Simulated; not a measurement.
# Hypothetical rutile HfS2: point defects

The parent structure is a 12-atom supercell of HfS₂ in the rutile structure (space group P4_2/mnm, No. 136; a hypothetical phase, not in the database extracts checked) at its relaxed geometry.

```
HfS2
1.0
    6.02373     0.00000    -3.65201
    0.00000     6.02373    -3.65201
    0.00000     6.02373     3.65201
Hf S
4 8
Cartesian
  0.00000   0.00000   0.00000
  0.00000   6.02373   0.00000
  3.01186   9.03559  -1.82600
  3.01186   3.01186  -1.82600
  1.81346   1.81346   0.00000
  1.81346   7.83719   0.00000
  4.82533   7.22213  -1.82600
  4.82533   7.22213  -5.47801
  1.19840   4.82533   1.82600
  1.19840   4.82533  -1.82600
  4.21026   4.21026   0.00000
  4.21026   4.21026  -3.65201
```

One neutral defect a cell, atoms relaxed at fixed cell.

The values are results of plane-wave PAW DFT at the PBEsol level (unnamed code 420 eV), without spin-orbit coupling, not measurements.

```json
[
 {"change": "perfect supercell", "pressure": "0.0 GPa", "largest displacement of a host atom from its site in the perfect cell": "–"},
 {"change": "S on a Hf site (antisite), symmetric start", "pressure": "-2.5 GPa", "largest displacement of a host atom from its site in the perfect cell": "0.10 Å"},
 {"change": "Zr on a Hf site, symmetric start", "pressure": "0.6 GPa", "largest displacement of a host atom from its site in the perfect cell": "0.02 Å"},
 {"change": "Zn on a Hf site, symmetric start", "pressure": "-2.2 GPa", "largest displacement of a host atom from its site in the perfect cell": "0.03 Å"},
 {"change": "Ta on a Hf site", "pressure": "-2.8 GPa", "largest displacement of a host atom from its site in the perfect cell": "0.08 Å"},
 {"change": "S interstitial (started 2.17 Å from the nearest host atom), symmetric start", "pressure": "1.3 GPa", "largest displacement of a host atom from its site in the perfect cell": "0.35 Å"}
]
```

Other magnetic orders, which the real material may have, were not ruled out. The cell is small, so the values are those of an ordered compound at a high defect concentration; dilute-limit values will differ. A case with no gap was solved on a k-mesh chosen for an insulator, which is coarse for it. Defects with a symmetric start kept the site's symmetry and may sit on a saddle; the others started slightly shaken. Starting moments died away, wholly or in part, for S on a Hf site (antisite), Zr on a Hf site, Zn on a Hf site and Ta on a Hf site and more; another magnetic solution may exist.
